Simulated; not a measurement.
Ir with two functionals, 6 layers

Consider Ir in the fcc (Cu type) structure (space group Fm-3m, No. 225; a = 3.8708 Å). Axes: x, y, z lie along the cube axes.

(Cell as relaxed with PBE.)

Levels (PAW): PBE (420 eV, no spin-orbit coupling); r2SCAN (500 eV, no spin-orbit coupling).

Each level relaxes its own structure.

```csv
base,PBE,r2SCAN
volume per atom,14.50 Å³,14.20 Å³
lattice parameter a,7.315 bohr,7.265 bohr
band gap,zero,zero
```

The change: a free-standing slab of 6 layers (6 atoms, 1 a layer) is cut normal to [111], with 15 Å of vacuum and the in-plane cell held at bulk.

```json
[
 {"quantity": "excess energy per area of both faces (slab less bulk energy over the cell's area: twice a surface energy) (uncertain by up to 0.2 J/m²)", "PBE": "4.7 J/m²", "r2SCAN": "5.1 J/m²"},
 {"quantity": "shortest interatomic distance", "PBE": "5.101 bohr", "r2SCAN": "5.059 bohr"},
 {"quantity": "band gap", "PBE": "zero", "r2SCAN": "zero"}
]
```

PBE's excess energy per area of both faces lies 0.4 J/m² below r2SCAN's; PBE's shortest interatomic distance lies 0.042 bohr above r2SCAN's (0.8 %); the two agree on the band gap. Neither level is exact; r2SCAN is the comparison here, not a measurement.

Slab and bulk use different k-meshes, which limits the precision of the excess energy. No phonon test of stability was made. The final runs are not spin-polarised.
